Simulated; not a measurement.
Consider this model of molten B60O90. The frame is taken from the liquid, at a set temperature of 2200 K (mean kinetic temperature of the stretch 1999 K), run with the CHGNet potential and a short-range wall. O atoms were pushed apart under 1.9 Å during the dynamics, to hinder bonds among them. The volume is set by the preparation, not predicted. It is a model cell: composition and starting density were chosen by hand, and all elements were melted together. The stretch lasted under a few ps.

```xyz
150
Lattice="12.3727 0.0000 0.0000 0.0000 12.3727 0.0000 0.0000 0.0000 12.3727" Properties=species:S:1:pos:R:3 pbc="T T T"
B      0.3634     3.1264     0.5932
B      1.4523     2.3455     9.5606
B      1.9681     7.5157     6.4286
B     11.8017     1.0668     8.9885
B      0.9245     7.8814    10.0967
B      5.5565    10.7501     2.7888
B      9.9035     2.5641     1.7471
B      7.1580    11.9602     4.2592
B      9.5210     9.4151     8.2377
B     10.3739     7.9167     3.9191
B      2.4929    12.1485     8.0277
B     10.9207     7.4480     1.5444
B      7.3189     6.5177     7.8463
B      1.5529     0.1871     5.7267
B     11.6193     0.3390     5.3088
B      2.4269     6.0252     4.5492
B      4.1725     4.2954     0.8260
B      7.2253     1.2494     7.1719
B      3.2540     8.9394     0.8845
B      0.5508     5.1086     4.4217
B     11.1434    11.0545     8.0962
B      5.2694     1.3704     6.0041
B      4.7828    12.1488    11.5703
B      2.7787     0.7750    10.5347
B      2.8840     6.4522     0.8237
B      4.9811     8.1748     8.7027
B      9.4372     0.1981     0.9022
B      4.4309     6.9295     4.3876
B     10.1394     3.3759    12.0029
B      7.9321     8.4042     3.9092
B      9.4268     9.0840     5.5794
B      1.9326     4.6014     1.9458
B      0.6586     9.2666     7.6846
B     10.9210     5.0428     8.2498
B      0.5712     0.6546     0.3012
B      6.3012     2.9327     1.3074
B     11.7361     4.3577     5.5358
B      7.4747     6.8000    12.0334
B      0.4519    11.6070     3.7873
B      5.6979     2.6499     8.0122
B      7.8086     7.9518     9.8616
B      1.5884    11.0089     1.5718
B      5.1932     0.2072     3.8911
B      8.4157     9.3115    11.7169
B     10.1558     2.9546     9.3199
B      4.4815     9.5899    11.1120
B      6.9114     0.4098     0.5271
B      9.7247     6.8892     8.3767
B      4.7435     4.3647     9.6507
B     12.1594     8.5450    11.9791
B      9.7745     3.3291     4.2170
B      8.7477     6.3672     1.7669
B      5.5443     5.4999    11.6704
B      5.5185     8.2439     2.7899
B      9.1435     0.1165     5.7594
B      2.2676     4.5216     8.9297
B      4.5148     8.0150     6.6126
B      3.1699     6.7791     9.3649
B      7.9539     3.8111     2.6820
B     11.5330    11.1201    12.3658
O      5.1460     8.7951     9.9864
O     12.2150     7.6496    10.9783
O     11.7269     5.7715     4.4575
O      6.2260     0.6027     6.5244
O      4.4615     7.1912     2.9594
O      8.9025     7.8286     3.2155
O      8.0822     9.1769    10.5209
O      6.2086     6.6493    11.7142
O      5.0750     3.7744     8.5794
O      8.0744    12.1132     0.5322
O      9.8077     8.2361     8.9370
O      7.5333     6.6684     1.0372
O      7.2768     7.9504     8.5768
O      6.4910     0.5449     3.6737
O      1.8554     5.0467     3.5215
O      3.2118     3.9432     1.6164
O      3.5230     0.3079    11.7615
O     10.5722     3.6604     5.3542
O      5.8786     0.1450    12.2176
O      9.8222     6.8741     1.0707
O      1.8555     7.0680     5.0290
O     11.1122     7.7914     2.7756
O     10.4947     2.9918     2.8967
O      4.7005    10.9748    10.8613
O     12.0658     7.8426     0.8656
O      5.8005     4.8518    10.7112
O      1.3933     3.6179     9.2313
O      4.5820     0.9067     4.9951
O      1.1498     8.5934     6.5880
O      5.0067     8.7567     7.6178
O     12.2829     9.8179    12.3012
O      2.5163     0.2116     6.6516
O      4.8639     9.4684     2.3974
O      9.5700     9.1490     6.9261
O      4.5469     6.7564     9.0564
O      4.8592     2.3806     6.7981
O      9.2346     2.9968     0.5944
O     11.8032     4.8878     7.2220
O     11.7231    11.6438     4.4228
O     12.0589    10.1199     7.4039
O     11.5234    12.2818     8.3159
O      2.1907     9.9641     1.1355
O      1.6679    12.1856     4.2820
O     10.4114     8.8843     4.8755
O      3.7515     9.1475    12.0931
O      2.2830     5.6525     8.2485
O      8.2165     9.0959     5.0783
O      1.5122     0.0597     1.0789
O      0.5886     1.5872     9.0174
O      1.8316     5.6886     1.1014
O      4.3038     5.6219     0.2310
O      3.7263     5.7760     4.7503
O      6.6283     3.8198     2.2535
O      8.4043    12.0346     4.7091
O      0.5372    10.8225     2.6134
O      9.9923     3.5387    10.6791
O      1.0418     8.7980     8.9911
O     11.4139     3.3213     0.1289
O      6.3799     6.0202     7.1307
O      0.6494     3.7136     1.8757
O      9.7948     1.0812     1.7230
O      1.0311     2.2554    12.3500
O      0.3407     0.7221     6.0408
O      2.2851     1.8938    10.3315
O      6.7467     1.6723     1.2203
O      4.8643     8.0454     5.3028
O      6.8342    10.7281     3.1693
O      9.9938    10.7560     8.9007
O      5.1856     3.3668     0.5538
O      3.4541     4.6436     9.9210
O      4.7026    11.9995     2.7467
O      2.1074     7.1358    10.2714
O     10.6075     6.1346     8.9398
O      6.6589     8.1436     3.5502
O      7.0284     2.4200     7.9571
O      8.6661     4.9567     2.3299
O      0.6656     3.8982     5.1243
O      3.3357     7.4157     6.9887
O     12.3592    12.1599    11.8083
O      8.3488     6.9635    10.9297
O      9.7981     4.0248     8.5117
O      8.3618     3.3505     3.9585
O     10.4163     0.4623     5.8020
O     10.6071     1.6436     9.3104
O      8.8069     9.4687     0.4995
O     10.2033    11.5639     0.1397
O      2.7338     7.6761     1.3343
O      2.6604    12.1811     9.3017
O      8.4745     0.9615     6.8537
O      8.8426     6.1900     7.7549
```

Calculation: PBE-D3(BJ), scalar-relativistic without spin-orbit coupling (plane waves to 420 eV, PAW). Sampling: the zone centre alone; Fermi-Dirac width 0.1 eV; no spin polarisation.

What static pressure (without the ions' kinetic part) does the frame have on this sampling and cutoff?

0.96 GPa

List the forces that the calculation returns.


```csv
atom,Fx,Fy,Fz
B1,-4.19,3.98,4.51
B2,-3.88,5.00,-3.24
B3,3.91,1.17,-2.07
B4,-5.64,-1.56,-1.54
B5,0.37,0.12,-1.99
B6,-2.23,-0.79,-1.45
B7,0.31,-2.51,0.14
B8,2.32,-2.28,-4.12
B9,2.98,-0.43,1.79
B10,-1.51,1.59,-5.67
B11,-0.12,2.05,-2.70
B12,2.31,0.21,-2.92
B13,2.34,1.31,-1.61
B14,-2.19,0.47,-5.47
B15,1.08,-2.75,0.36
B16,2.40,-3.72,-3.70
B17,1.93,-0.77,-0.32
B18,1.54,1.12,-0.01
B19,-5.52,0.41,2.88
B20,0.12,-1.80,-3.15
B21,0.04,-1.67,2.44
B22,-1.23,0.74,2.05
B23,-1.04,-2.39,0.46
B24,4.15,-6.08,3.40
B25,-0.17,-0.47,0.53
B26,0.42,-3.24,10.22
B27,-2.44,-5.86,-4.23
B28,0.05,1.48,-0.40
B29,1.95,-0.63,-0.92
B30,-1.10,0.44,0.62
B31,-4.71,1.13,5.58
B32,-1.77,-3.03,0.22
B33,-0.16,-2.61,2.02
B34,-1.50,-3.37,-2.82
B35,4.19,1.25,-0.91
B36,-2.91,-0.63,-0.91
B37,-0.84,0.68,2.88
B38,1.91,-0.06,0.13
B39,5.40,-1.87,-4.20
B40,-2.00,4.31,-3.47
B41,1.54,-0.51,1.59
B42,-3.49,2.58,2.03
B43,-2.56,3.74,-0.49
B44,1.56,0.54,3.76
B45,-0.64,2.94,2.88
B46,3.23,1.21,-5.78
B47,3.14,4.14,2.80
B48,-0.11,3.25,2.23
B49,0.39,2.52,4.54
B50,-1.42,-3.23,5.12
B51,1.35,0.87,-2.05
B52,-1.88,-2.30,-1.57
B53,-2.79,7.18,6.19
B54,-1.50,-0.30,2.52
B55,-3.01,3.96,1.76
B56,3.52,3.66,1.58
B57,-2.07,-1.35,-2.01
B58,-0.81,-3.12,-1.45
B59,-0.43,4.95,2.13
B60,-0.19,-0.38,-1.89
O61,-2.08,1.96,1.92
O62,2.42,1.27,-3.35
O63,2.08,-2.04,1.54
O64,1.49,-2.41,0.15
O65,3.44,0.91,2.68
O66,2.14,-1.91,1.46
O67,-2.41,0.89,-4.19
O68,-2.48,2.12,0.23
O69,2.28,-3.88,-2.34
O70,1.03,1.28,0.65
O71,-0.87,0.32,-0.30
O72,2.01,-0.07,1.11
O73,-0.06,-2.73,1.89
O74,0.77,2.73,2.22
O75,-1.48,3.05,2.16
O76,-2.01,-0.55,2.19
O77,-2.29,3.27,-4.16
O78,-3.16,-1.55,-2.44
O79,-3.69,-1.73,-2.95
O80,0.05,-1.56,-0.03
O81,-2.91,1.79,2.97
O82,1.09,0.76,7.28
O83,-1.36,0.58,1.86
O84,0.79,-1.93,0.24
O85,-1.14,-0.38,-1.86
O86,-1.20,-8.72,-9.97
O87,-1.74,0.43,-0.94
O88,-1.45,-2.23,-4.60
O89,0.25,-0.68,0.72
O90,1.34,3.67,-4.83
O91,-2.53,5.83,-1.67
O92,2.01,-2.30,6.19
O93,2.01,1.11,-0.34
O94,-0.76,2.00,-0.14
O95,-2.85,2.47,0.21
O96,0.36,0.51,2.00
O97,-0.83,0.70,0.67
O98,-0.54,-0.15,-1.11
O99,-3.52,1.31,1.51
O100,-2.03,2.78,0.75
O101,2.78,0.45,-0.49
O102,3.31,-1.47,0.04
O103,-0.07,-0.16,3.36
O104,8.05,-3.05,-4.57
O105,2.21,-1.04,-1.79
O106,-0.26,1.29,0.57
O107,-3.62,0.07,-0.95
O108,0.16,-1.20,1.65
O109,0.03,-2.13,-1.62
O110,0.27,0.69,-1.35
O111,-1.74,-1.01,0.69
O112,2.55,0.84,0.11
O113,1.71,-0.72,0.87
O114,1.14,-1.18,1.28
O115,1.58,1.53,-0.07
O116,-0.89,-1.12,-0.44
O117,-0.89,0.06,0.19
O118,0.89,0.62,0.80
O119,0.46,0.49,0.89
O120,2.51,1.13,-1.99
O121,1.74,3.03,2.27
O122,1.74,-7.49,-1.56
O123,-0.08,0.72,0.19
O124,5.62,0.10,4.99
O125,1.65,-0.94,0.00
O126,-0.42,-2.23,-1.69
O127,0.19,0.67,2.73
O128,-0.47,-3.87,-3.97
O129,-0.13,0.53,-0.65
O130,-0.95,-0.76,0.57
O131,-0.18,-3.62,1.32
O132,1.89,0.32,-0.83
O133,5.23,-0.13,2.36
O134,-2.16,-0.08,-2.04
O135,-0.70,-2.12,0.70
O136,1.11,2.59,-0.40
O137,-1.67,1.74,0.86
O138,-4.19,0.33,-0.97
O139,-1.40,0.86,-0.02
O140,-1.53,0.60,-0.73
O141,2.92,-2.25,-0.96
O142,1.67,-1.27,0.71
O143,-1.20,0.80,0.81
O144,-0.36,2.00,0.05
O145,-0.46,-0.46,0.00
O146,2.44,-0.05,1.70
O147,2.44,2.46,-1.78
O148,0.43,0.06,-0.79
O149,2.39,-2.43,-1.31
O150,-6.30,0.56,-2.48
```
(forces in eV/Å)
